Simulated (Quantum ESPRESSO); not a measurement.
Worked example: self-consistent single point of the (001) slab of PbTe (cut from a parent of space group no. 225; 4 atoms in the cell) in Quantum ESPRESSO.

Method of the run: PBE, GBRV 1.5 ultrasoft (PBE) pseudopotentials (plane waves; Quantum ESPRESSO).

The change in words: vacuum of 3 angstrom (first run: 14 Å). Reference geometry:
```
PbTe
1.0
    4.55421     0.00000     0.00000
    0.00000     4.55421     0.00000
    0.00000     0.00000    17.22031
Pb Te
2 2
Cartesian
  0.00000   0.00000  10.22030
 -2.27710   2.27710   7.00000
 -2.27710   2.27710  10.22030
  0.00000   0.00000   7.00000
```

Reference input (self-consistent single point, DFT, PBE, plane waves, GBRV 1.5 ultrasoft (PBE) pseudopotentials): ecutwfc = 40 Ry; ecutrho = 200 Ry; occupations = smearing; smearing = fermi-dirac; degauss = 0.0036749 Ry; mixing_mode = local-TF; potentials = {Pb: pb_pbe_v1.uspp.F.UPF, Te: te_pbe_v1.uspp.F.UPF}; K_POINTS = automatic 4 4 1 0 0 0; conv_thr = 1e-10 Ry; mixing_beta = 0.4. This run's input differs from it in these lines:

```diff
@@ -11,3 +11,3 @@
     celldm(1) = 8.60620206,
-    celldm(3) = 3.7811873244,
+    celldm(3) = 1.3658365476,
     nat = 4,
@@ -29,6 +29,6 @@
 ATOMIC_POSITIONS {alat}
-Pb    0.00000000    0.00000000    2.24414602
-Pb   -0.50000000    0.50000000    1.53704130
-Te   -0.50000000    0.50000000    2.24414602
-Te    0.00000000    0.00000000    1.53704130
+Pb    0.00000000    0.00000000    1.03647053
+Pb   -0.50000000    0.50000000    0.32936602
+Te   -0.50000000    0.50000000    1.03647053
+Te    0.00000000    0.00000000    0.32936602
 K_POINTS {automatic}
```

Output (repeated stretches shortened):

```
     Self-consistent Calculation

     iteration #  1     ecut=    40.00 Ry     beta= 0.40

---- Real-time Memory Report at c_bands before calling an iterative solver
           174 MiB given to the printing process from OS
            41 MiB allocation reported by mallinfo(arena+hblkhd)
------------------

     Threshold (ethr) on eigenvalues was too large:
     Diagonalizing with lowered threshold

---- Real-time Memory Report at c_bands before calling an iterative solver
           191 MiB given to the printing process from OS
            51 MiB allocation reported by mallinfo(arena+hblkhd)
------------------

   [... lines left out ...]
           205 MiB given to the printing process from OS
            67 MiB allocation reported by mallinfo(arena+hblkhd)
------------------

     negative rho (up, down):  2.815E-02 0.000E+00

     total energy              =    -381.65044740 Ry
     estimated scf accuracy    <          2.1E-10 Ry

     iteration # 12     ecut=    40.00 Ry     beta= 0.40

---- Real-time Memory Report at c_bands before calling an iterative solver
           205 MiB given to the printing process from OS
            67 MiB allocation reported by mallinfo(arena+hblkhd)
------------------

     negative rho (up, down):  2.815E-02 0.000E+00
     End of self-consistent calculation

     the Fermi energy is     8.6595 ev

!    total energy              =    -381.65044740 Ry
     estimated scf accuracy    <          9.6E-11 Ry
     smearing contrib. (-TS)   =      -0.00000000 Ry
     internal energy E=F+TS    =    -381.65044740 Ry

     convergence has been achieved in  12 iterations

     negative rho (up, down):  2.815E-02 0.000E+00

     Forces acting on atoms (cartesian axes, Ry/au):

     atom    1 type  1   force =     0.00000000    0.00000000   -0.02511622
     atom    2 type  1   force =     0.00000000    0.00000000    0.02511622
     atom    3 type  2   force =     0.00000000    0.00000000   -0.02332228
     atom    4 type  2   force =     0.00000000    0.00000000    0.02332228

     Total force =     0.048472     Total SCF correction =     0.000009

     negative rho (up, down):  2.815E-02 0.000E+00
          total   stress  (Ry/bohr**3)                   (kbar)     P=        7.98
   0.00034545   0.00000000   0.00000000           50.82        0.00        0.00
   0.00000000   0.00034545   0.00000000            0.00       50.82        0.00
   0.00000000   0.00000000  -0.00052818            0.00        0.00      -77.70

   JOB DONE.
```

The run converged in 12 iterations. Against the reference run the free energy goes down by 869 meV/atom, the largest force goes from 0.617 to 0.646 eV/Å and the gap on the mesh goes from 1.310 to 2.143 eV. A vacuum of 3 Å is slightly less than the layer spacing inside the slab, so the slab bonds to its periodic images and the cell is nearly bulk PbTe, squeezed along z. The mesh has only one k-point along z, too few for a cell that bonds along z. The energy drop, forces and stress are therefore not converged, and the drop doesn't measure the strength of this bonding. A sign of it is the negative zz stress, which would shrink a cell that is already squeezed along z. The mesh also misses the band edges of bulk PbTe at L, so 2.143 eV is the gap of neither the slab nor the bulk.

The starting cell has typed, rounded lattice constants, without a prior relaxation at this level. The slab is cut from that crystal, and its faces are unrelaxed. Its lattice was rescaled by up to half a per cent. Spin-orbit coupling is off. Spin polarisation is off, though cut faces can carry moments; a gap of a slab can lie between surface states.

Cost on one core of a shared machine: roughly 30 s.
